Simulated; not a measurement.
The parent structure is GaN in the zinc blende structure (space group F-43m, No. 216; a = 4.549 Å). Axes: x, y, z lie along the cube axes.

It is then changed as follows: a free-standing slab of 3 layers (6 atoms, 2 a layer) is cut normal to [110], with 15 Å of vacuum and the in-plane cell held at bulk.

Level of theory: plane-wave PAW DFT at the PBE level (unnamed code 420 eV), scalar-relativistic without spin-orbit coupling.

Q: Give the band edges at the high-symmetry points of the new zone, measured from its valence-band maximum.

A: 
```csv
point,valence edge (eV),conduction edge (eV)
Γ,-0.48,1.21
X,-0.03,1.95
Z,0.00,2.91
U,0.00,2.23
```

The gap is 1.21 eV, indirect, U → Γ.

Whether these cells are dynamically stable was not tested. This is not the structure that GaN has at room temperature and ambient pressure. Labels are those of the standard path for the cell's own space group.
